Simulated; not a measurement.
## BaTe, response to strain

Start from BaTe in the rock salt structure (space group Fm-3m, No. 225; a = 6.941 Å). Axes: x, y, z lie along the cube axes.

Strains are applied to the cell and any free atomic positions relax.

Computed with PBEsol (PAW, scalar-relativistic without spin-orbit coupling).

Candidates:
(a) uniaxial strain ε_zz = +2.50 %
(b) uniaxial strain ε_zz = +1.00 %
(c) uniaxial strain ε_zz = −1.50 %
(d) uniaxial strain ε_zz = +0.50 %

Notes on the quantities. energy relative to the base: free energy F.

### Question
Order them by energy relative to the base, lowest first.

### Answer
(d) uniaxial strain ε_zz = +0.50 % (+0.2 meV/atom), (b) uniaxial strain ε_zz = +1.00 % (+1.0 meV/atom), (c) uniaxial strain ε_zz = −1.50 % (+2.5 meV/atom), (a) uniaxial strain ε_zz = +2.50 % (+5.7 meV/atom)

Whether these cells are dynamically stable was not tested.
